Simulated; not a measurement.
## Migration barriers: interstitial Ag in wurtzite AlN, charge state +1

Defect migration in wurtzite AlN: interstitial Ag, charge state +1. Calculation: PBE, PAW (plane waves to 420 eV).

Cell of 72 host sites held at the relaxed PBE lattice; a 2×2×2 k-point mesh shifted by half a step along c; Fermi-Dirac width 0.01 eV, spin-restricted; finite-size errors left in. Static, classical nuclei. The charge state is imposed; whether it is stable for some Fermi level was not computed. Sites that were not tried may lie lower.

```json
[
 {"Route": "Ag moves alone to another site (a local rearrangement around one Al–N column, which repeated alone gives no long-range migration)", "Start site over the lowest site run (eV)": "0.00", "Hop (Å)": "1.58", "Forward barrier (eV)": "0.27", "Backward barrier (eV)": "0.27", "Neighbours at the start": "Al at 2.26, 2 Al at 2.49, 2 Al at 2.61; N at 2.06, 2 N at 2.32, 2 N at 2.59 Å", "Neighbours at the saddle": "Al at 2.21, Al at 2.40; N at 1.98, N at 2.15 Å", "Saddle order": "not checked, on a symmetry element"},
 {"Route": "a concerted move, in which Ag travels most", "Start site over the lowest site run (eV)": "0.00", "Hop (Å)": "1.55", "Forward barrier (eV)": "0.79", "Backward barrier (eV)": "0.79", "Neighbours at the start": "Al at 2.26, 2 Al at 2.49, 2 Al at 2.61; N at 2.06, 2 N at 2.32, 2 N at 2.59 Å", "Neighbours at the saddle": "Al at 2.39, Al at 2.42, Al at 2.45, Al at 2.65, Al at 2.79, Al at 2.82; 2 N at 2.22, N at 2.23, N at 2.64, N at 2.75, N at 2.78 Å", "Saddle order": "not checked"}
]
```

Paths come from nudged elastic bands with a climbing image. Of the routes that converged and passed our checks, the lowest saddle point lies 0.27 eV above the lowest of the sites run (the local rearrangement in which Ag moves alone); other sites, such as split forms, and other routes may lie lower. A band can be held on a symmetry element, so unchecked saddle points there may be too high.

The whole set of runs took very roughly 1.9 core-hours.
